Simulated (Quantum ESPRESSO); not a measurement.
**Worked example: self-consistent single point of SrC2 (R-3m, 3 atoms in the cell) in Quantum ESPRESSO**

Method: LDA (PZ), GBRV 1.5 ultrasoft (LDA) pseudopotentials (plane waves; Quantum ESPRESSO).

Input:

```fortran
&control
 calculation = 'scf',
 prefix = 'src2',
 outdir = './tmp/',
 pseudo_dir = './',
 verbosity = 'high',
 tprnfor = .true.,
 tstress = .true.,
/
&system
 ibrav = 0,
 nat = 3,
 ntyp = 2,
 ecutwfc = 40,
 ecutrho = 200,
 occupations = 'fixed',
 nbnd = 17,
/
&electrons
 conv_thr = 1.0d-10,
/
ATOMIC_SPECIES
Sr    87.6200  sr_lda_v1.uspp.F.UPF
C     12.0110  c_lda_v1.2.uspp.F.UPF
ATOMIC_POSITIONS alat
Sr    0.000000000    0.000000000    0.000000000
C     0.000000000    0.000000000    1.103146594
C     0.000000000    0.000000000    0.761684781
K_POINTS automatic
9 9 9  0 0 0
CELL_PARAMETERS angstrom
   2.517325058     1.453378300     2.306663000
  -2.517325058     1.453378300     2.306663000
   0.000000000    -2.906756600     2.306663000
```

The program printed (abridged):

```
     Message from routine setup:
     using ibrav=0 with symmetry is DISCOURAGED, use correct ibrav instead
     G-vector sticks info
     --------------------
     sticks:   dense  smooth     PW     G-vecs:    dense   smooth      PW
     Sum         779     623    189                16345    11609    2013

     bravais-lattice index     =            0
     lattice parameter (alat)  =       7.0124  a.u.
     unit-cell volume          =     341.7039 (a.u.)^3
     number of atoms/cell      =            3
     number of atomic types    =            2
     number of electrons       =        18.00
     number of Kohn-Sham states=           17
     kinetic-energy cutoff     =      40.0000  Ry
     charge density cutoff     =     200.0000  Ry
     scf convergence threshold =      1.0E-10
     mixing beta               =       0.7000
     number of iterations used =            8  plain     mixing
     Exchange-correlation= SLA  PZ   NOGX NOGC
                           (   1   1   0   0   0   0   0)

     crystal axes: (cart. coord. in units of alat)
               a(1) = (   0.678381   0.391663   0.621610 )
               a(2) = (  -0.678381   0.391663   0.621610 )
               a(3) = (   0.000000  -0.783327   0.621610 )

     reciprocal axes: (cart. coord. in units 2 pi/alat)
               b(1) = (  0.737049  0.425536  0.536242 )
               b(2) = ( -0.737049  0.425536  0.536242 )
               b(3) = (  0.000000 -0.851071  0.536242 )

     ./sr_lda_v1.uspp.F.UPF
     Pseudo is Ultrasoft + core correction, Zval = 10.0
     Using radial grid of  883 points,  6 beta functions with:
     Q(r) pseudized with  6 coefficients,  rinner =    1.400   1.400   1.400
                                                       1.400   1.400

     ./c_lda_v1.2.uspp.F.UPF
     Pseudo is Ultrasoft + core correction, Zval =  4.0
     Using radial grid of  721 points,  4 beta functions with:
     Q(r) pseudized with  8 coefficients,  rinner =    1.100   1.100   1.100

     atomic species   valence    mass     pseudopotential
     Sr               10.00    87.62000     Sr( 1.00)
     C                 4.00    12.01100     C ( 1.00)

     12 Sym. Ops., with inversion, found

   Cartesian axes

     site n.     atom                  positions (alat units)
         1        Sr     tau(   1) = (   0.0000000   0.0000000   0.0000000  )
         2        C      tau(   2) = (   0.0000000   0.0000000   1.1031466  )
         3        C      tau(   3) = (   0.0000000   0.0000000   0.7616848  )

   Crystallographic axes

     site n.     atom                  positions (cryst. coord.)
         1        Sr     tau(   1) = (  0.0000000  0.0000000  0.0000000  )
         2        C      tau(   2) = (  0.5915530  0.5915530  0.5915530  )
         3        C      tau(   3) = (  0.4084470  0.4084470  0.4084470  )

     number of k points=    85
                       cart. coord. in units 2pi/alat
        k(    1) = (   0.0000000   0.0000000   0.0000000), wk =   0.0027435
        k(    2) = (   0.0000000  -0.0945635   0.0595824), wk =   0.0164609
        k(    3) = (   0.0000000  -0.1891269   0.1191648), wk =   0.0164609
   [... 82 lines left out ...]

     Dense  grid:    16345 G-vectors     FFT dimensions: (  32,  32,  32)

     Smooth grid:    11609 G-vectors     FFT dimensions: (  30,  30,  30)

     Initial potential from superposition of free atoms

     starting charge      17.9729, renormalised to      18.0000

     negative rho (up, down):  6.225E-02 0.000E+00

     Self-consistent Calculation

     iteration #  1     ecut=    40.00 Ry     beta= 0.70
     Davidson diagonalization with overlap

---- Real-time Memory Report at c_bands before calling an iterative solver
            94 MiB given to the printing process from OS
            50 MiB allocation reported by mallinfo(arena+hblkhd)
------------------
     ethr =  1.00E-02,  avg # of iterations =  2.5

     negative rho (up, down):  6.262E-02 0.000E+00

     total energy              =     -92.96132815 Ry
     estimated scf accuracy    <       0.67362340 Ry

     iteration #  2     ecut=    40.00 Ry     beta= 0.70
     Davidson diagonalization with overlap

---- Real-time Memory Report at c_bands before calling an iterative solver
           138 MiB given to the printing process from OS
            65 MiB allocation reported by mallinfo(arena+hblkhd)
------------------
     ethr =  3.74E-03,  avg # of iterations =  2.1

     negative rho (up, down):  6.374E-02 0.000E+00

     total energy              =     -93.11860486 Ry
     estimated scf accuracy    <       0.38094640 Ry

     iteration #  3     ecut=    40.00 Ry     beta= 0.70
     Davidson diagonalization with overlap

---- Real-time Memory Report at c_bands before calling an iterative solver
           142 MiB given to the printing process from OS
            65 MiB allocation reported by mallinfo(arena+hblkhd)
------------------
     ethr =  2.12E-03,  avg # of iterations =  2.0

     negative rho (up, down):  6.455E-02 0.000E+00

     total energy              =     -93.21155998 Ry
     estimated scf accuracy    <       0.00687621 Ry

   [... 4 blocks of this kind left out ...]

     iteration #  8     ecut=    40.00 Ry     beta= 0.70
     Davidson diagonalization with overlap

---- Real-time Memory Report at c_bands before calling an iterative solver
           143 MiB given to the printing process from OS
            67 MiB allocation reported by mallinfo(arena+hblkhd)
------------------
     ethr =  1.47E-11,  avg # of iterations =  2.8

     negative rho (up, down):  6.446E-02 0.000E+00

     total energy              =     -93.21321462 Ry
     estimated scf accuracy    <          2.1E-10 Ry

     iteration #  9     ecut=    40.00 Ry     beta= 0.70
     Davidson diagonalization with overlap

---- Real-time Memory Report at c_bands before calling an iterative solver
           143 MiB given to the printing process from OS
            67 MiB allocation reported by mallinfo(arena+hblkhd)
------------------
     ethr =  1.19E-12,  avg # of iterations =  2.2

     negative rho (up, down):  6.446E-02 0.000E+00

     End of self-consistent calculation

          k = 0.0000 0.0000 0.0000 (  1479 PWs)   bands (ev):

   -27.5202  -9.4259  -9.4259  -9.3305  -6.3591   3.7495   4.0279   5.4826
     5.4826   7.9345   7.9345  12.4050  12.4050  13.2635  14.7891  15.7506
    15.7506

     occupation numbers
     1.0000   1.0000   1.0000   1.0000   1.0000   1.0000   1.0000   1.0000
     1.0000   0.0000   0.0000   0.0000   0.0000   0.0000   0.0000   0.0000
     0.0000

          k = 0.0000-0.0946 0.0596 (  1454 PWs)   bands (ev):

   -27.5164  -9.4872  -9.4204  -9.3404  -6.2891   3.3660   4.2291   5.3720
     5.4560   8.0492   8.4183  12.2698  12.5174  13.3247  14.6323  15.3963
    15.7139

     occupation numbers
     1.0000   1.0000   1.0000   1.0000   1.0000   1.0000   1.0000   1.0000
     1.0000   0.0000   0.0000   0.0000   0.0000   0.0000   0.0000   0.0000
     0.0000

   [... 83 blocks of this kind left out ...]

     highest occupied, lowest unoccupied level (ev):     6.2859    7.9345

!    total energy              =     -93.21321462 Ry
     estimated scf accuracy    <          3.8E-11 Ry

     The total energy is the sum of the following terms:
     one-electron contribution =     -11.71859951 Ry
     hartree contribution      =      13.01895279 Ry
     xc contribution           =     -25.20243070 Ry
     ewald contribution        =     -69.31113720 Ry

     convergence has been achieved in   9 iterations

     negative rho (up, down):  6.446E-02 0.000E+00

     Forces acting on atoms (cartesian axes, Ry/au):

     atom    1 type  1   force =    -0.00000000   -0.00000000    0.00000000
     atom    2 type  2   force =     0.00000000    0.00000000   -0.01486099
     atom    3 type  2   force =     0.00000000    0.00000000    0.01486099

     Total force =     0.021017     Total SCF correction =     0.000008

     negative rho (up, down):  6.446E-02 0.000E+00
          total   stress  (Ry/bohr**3)                   (kbar)     P=      -57.06
  -0.00035458   0.00000000   0.00000000          -52.16        0.00        0.00
   0.00000000  -0.00035458   0.00000000            0.00      -52.16        0.00
  -0.00000000   0.00000000  -0.00045453           -0.00        0.00      -66.86

   JOB DONE.
```

The run converged in 9 iterations.

The starting cell comes from a database of computed structures (which also holds hypothetical and non-ambient phases and stackings), without a prior relaxation at this level. With a pressure of about -6 GPa the cell is away from its equilibrium volume at this level.
